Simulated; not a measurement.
Take NaF in the rock salt structure (space group Fm-3m, No. 225; a = 4.701 Å) as the base. Axes: x, y, z lie along the cube axes.

Level of theory: PBE/PAW, spin-orbit coupling left out.

Perturbation: the cell is scaled by 1.0200 in all directions; the atoms relax in the strained cell.

Problem. Predict the stress tensor and what it implies for the stiffness.

Solution. Stress of the strained cell less that of the base (GPa, compression positive):
```
  -2.33    0.00    0.00
   0.00   -2.33    0.00
   0.00    0.00   -2.33
```

Then B = −ΔP/(ΔV/V₀) with ΔV/V₀ = 0.0612 gives secant stiffness values (nonlinear terms included at this strain): B ≈ 38 GPa.

As a check, the harmonic strain energy −½ V₀ Δσ:ε is 5.7 meV/atom; the computed energy rise is 6.1 meV/atom.

Stability against distortions was not tested.
